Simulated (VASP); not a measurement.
**ZnO: band gap against strain**

ZnO (wurtzite, P6_3mc, 11.424 Å³/atom and stress up to 0.27 GPa in the relaxed cell, c along z) under a strain ε along c (axis z), the other axes held. LDA in VASP (plane waves, PAW), 600 eV, 12×12×6 Γ-centred mesh, Gaussian smearing 0.05 eV; ions are relaxed, or left where forces stay under 0.02 eV/Å, within the symmetry of each cell. Gaps are the smallest on the run's k-mesh, which can miss an edge that lies off it, without spin-orbit coupling; in all rows the valence edge lies at Γ and the conduction edge at Γ.

Here s stands for strain and Eg for gap.

| strain (%) | gap (eV) |
|---|---|
| 0.00 | 0.798 |
| 0.50 | 0.783 |
| 1.00 | 0.768 |
| 1.50 | 0.753 |
| 3.00 | ? |

### Question
Using a straight line, estimate the missing Eg at s = 3.00 from the other rows, showing the fit.

### Answer
Means: s 0.75000, Eg 0.7755. About the means, the sum of products is -0.037500 and the sum of squares of s is 1.2500; the slope is their ratio. Least squares gives Eg = 0.7980 - 0.03000·s. Residuals (row less fit): 0.0000, 0.0000, 0.0000, 0.0000; standard error 0.0000 (degrees of freedom: 2). Over these rows the gap moves by about -3.0 eV per unit strain; the rounding of the gaps limits this slope, so the zero residuals don't make it exact. At the withheld row, Eg = 0.7980 - 0.03000 × 3.0 = 0.7080 eV. The calculation gives 0.705 eV, 0.0030 eV below the prediction (3.2 % of the range of Eg in the table). The row lies outside the fitted rows, so this is an extrapolation. The scatter of the fitted rows lies at the last printed digit.

A polynomial of degree 2 through the 6 other runs of the series gives 0.705 there, so most of the miss is curvature that the fit leaves out. Rows are the converged runs of the series near zero and its far end; series whose fitted rows scatter by over a few per cent of the range, as at a crossing or softening among them, aren't shown in this form, nor equations of state whose B0' disagrees with the runs' pressures. Most that stay on the fit to the last digits aren't either.
